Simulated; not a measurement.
Functionals compared on a constructed model of the (0001) surface of wurtzite GaN, Ga-terminated, 2x2 Si adatom at T4 (bottom of the slab: 3 H on 4 bottom sites), in the program (plane waves, PAW). The structure was relaxed with PBE; the other rows are single points on it. Cutoff 420 eV (500 eV for r2SCAN).

Model: 44-atom slab, 13.8 Å thick at the start with caps and adatoms (thin: gaps and levels are the slab's own), 4x4x1 mesh, Fermi-Dirac 0.025 eV, dipole correction, 8 atoms held, the rest relaxed; start symmetry kept, larger cells not searched; spin-polarised, ending with about 0.9 μB a cell, a value that depends on the mesh; orders that need a larger cell were not tried, no spin-orbit, no U. The slab shows no gap on its mesh. In PBE it lies 0.07 eV a 1x1 cell over the lowest computed structure of the same composition (2x2 Si adatom at H3). These notes are the PBE run's. r2SCAN: The program's check for a lower electronic state was not made.

| functional | work function of the top face (eV) | rough cost of the single point |
|---|---|---|
| PBE | 3.95 | – |
| r2SCAN | 4.21 | around 19 core-minutes (rough) |

The program is a code for electronic structure.
